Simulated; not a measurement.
# Effective masses and thermopower of BP under load (space group Imm2)

Input:

```xyz
2
Lattice="-0.0117 2.2488 2.2653 2.2488 -0.0117 2.2653 2.2371 2.2371 0.0000" Properties=species:S:1:pos:R:3 pbc="T T T"
B      0.0000     0.0000    -0.0022
P      1.1185     1.1185     1.1349
```

All values below come from r2SCAN with spin-orbit coupling, rigid bands (plane waves, PAW). Condition of this run: uniaxial stress along [110] of 4 GPa (compression positive) (the target of the relaxation). Cell: cell and atoms relaxed with PBEsol, then loaded as said.

```yaml
band_gap: 1.27 eV
electron conductivity mass (300 K, dilute): 0.40 (x), 0.40 (y), 0.24 (z) mₑ
hole conductivity mass (300 K, dilute): 0.34 (x), 0.34 (y), 0.31 (z) mₑ
effective density of states N_c (300 K): 2.8e19 cm⁻³
effective density of states N_v (300 K): 8.5e18 cm⁻³
density_of_states_mass_electrons: 1.07 mₑ
density_of_states_mass_holes: 0.49 mₑ
Seebeck coefficient, n-type 1e19 cm⁻³, 300 K: -312 μV/K
best n-type power factor at 300 K for τ = 10 fs (best axis; densities from 1e16 to 1e21 cm⁻³ tried, whether or not they can be reached): 19.6 μW/(cm·K²) at 1e20 cm⁻³
Seebeck coefficient, p-type 1e19 cm⁻³, 300 K: 250 μV/K
best p-type power factor at 300 K for τ = 10 fs (best of x, y and z; densities from 1e16 to 1e21 cm⁻³ tried, whether or not they can be reached): 13.6 μW/(cm·K²) at 3e20 cm⁻³
```

The masses are given along the Cartesian axes x, y and z. For holes these hide a strong anisotropy in the xy plane: the conductivity tensor has a large positive xy term, so dilute holes are much lighter along [110] (the stress axis) than along [1-10]. For electrons the xy term is small.

Rigid bands; masses and Seebeck coefficients take one relaxation time τ for all states and one kind of carrier; polarons and phonon drag are left out. Geometry: cell and atoms relaxed with PBEsol.
